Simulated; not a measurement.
# Response to strain in GaSb

Base system: GaSb in the zinc blende structure (space group F-43m, No. 216; a = 6.213 Å). Axes: x, y, z lie along the cube axes.

Strains are applied to the cell and any free atomic positions relax.

Level of theory: PBE, PAW, 420 eV (without spin-orbit coupling).

Notes on the quantities. energy relative to the base: free energy F.

| change | volume per atom | energy relative to the base |
|---|---|---|
| base | 29.99 Å³ | 0 meV/atom |
| tensor shear ε_xy = +0.86 % | 29.98 Å³ | +1.0 meV/atom |
| tensor shear ε_xy = +1.71 % | 29.98 Å³ | +4.0 meV/atom |
| tensor shear ε_xy = +1.14 % | 29.98 Å³ | +1.8 meV/atom |
| tensor shear ε_xy = +0.57 % | 29.98 Å³ | ___ |
| tensor shear ε_xy = +2.00 % | 29.97 Å³ | +5.5 meV/atom |
| tensor shear ε_xy = +1.43 % | 29.98 Å³ | +2.8 meV/atom |
| tensor shear ε_xy = +0.29 % | 29.98 Å³ | +0.1 meV/atom |

Task: What belongs in the blanks?

Result: 
- tensor shear ε_xy = +0.57 %, energy relative to the base: +0.4 meV/atom

No phonon test of stability was made. The final runs are not spin-polarised.
